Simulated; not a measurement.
## Response to strain in PbSe

Take PbSe in the rock salt structure (space group Fm-3m, No. 225) as the base.

```yaml
crystal:
  lattice:
    - [0.00000, 3.10883, 3.10883]
    - [3.10883, 0.00000, 3.10883]
    - [3.10883, 3.10883, 0.00000]
  atoms:
    - { symbol: Se, position: [0.00000, 0.00000, 0.00000] }
    - { symbol: Pb, position: [0.50000, 0.50000, 0.50000] }
```

Cartesian axes are those of the cell as printed.

Strains are applied to the cell and any free atomic positions relax; under biaxial strain the out-of-plane vector relaxes too; under stress the whole cell relaxes.

The values are results of PBE (plane waves to 420 eV, PAW, spin-orbit coupling left out), earlier PAW set, not measurements.

Notes on the quantities. pressure: mean of the normal stresses, compression positive.

```csv
variant,gap character,volume per atom,space group,pressure
base,direct at L,30.05 Å³,Fm-3m (No. 225),-0.01 GPa
"biaxial strain +1.26 %, plane normal [001], relaxed out of plane",direct at N,30.72 Å³,I4/mmm (No. 139),-0.97 GPa
"biaxial strain −3.89 %, plane normal [111], relaxed out of plane",–,[?],R-3m (No. 166),[?]
"biaxial strain −0.55 %, plane normal [111], relaxed out of plane","indirect, T → L",[?],R-3m (No. 166),0.26 GPa
"biaxial strain +0.67 %, plane normal [111], relaxed out of plane","indirect, L → T",30.24 Å³,R-3m (No. 166),-0.30 GPa
isotropic strain +0.29 %,direct at L,30.31 Å³,Fm-3m (No. 225),-0.40 GPa
isotropic strain +0.69 %,direct at L,30.67 Å³,Fm-3m (No. 225),-0.93 GPa
uniaxial strain ε_xx = −1.19 %,direct at N,29.69 Å³,I4/mmm (No. 139),0.58 GPa
tensor shear ε_yz = +0.95 %,"indirect, S → R",30.04 Å³,Immm (No. 71),-0.01 GPa
"uniaxial stress, 1 GPa compression along x",direct at N,[?],I4/mmm (No. 139),–
```

Q: Some entries are withheld; estimate them.

A: 
- biaxial strain −3.89 %, plane normal [111], relaxed out of plane, volume per atom: 28.85 Å³
- biaxial strain −3.89 %, plane normal [111], relaxed out of plane, pressure: 2.0 GPa
- biaxial strain −0.55 %, plane normal [111], relaxed out of plane, volume per atom: 29.88 Å³
- uniaxial stress, 1 GPa compression along x, volume per atom: 29.84 Å³

The mesh was chosen for an insulator and is coarse for the gapless case. Spin-orbit coupling, missing from the scalar runs, can matter with Pb. Beyond what the load breaks, stability against distortions was not tested. All final runs are without spin polarisation. k-point labels follow each cell's own Brillouin zone.

The program is an electronic-structure code.
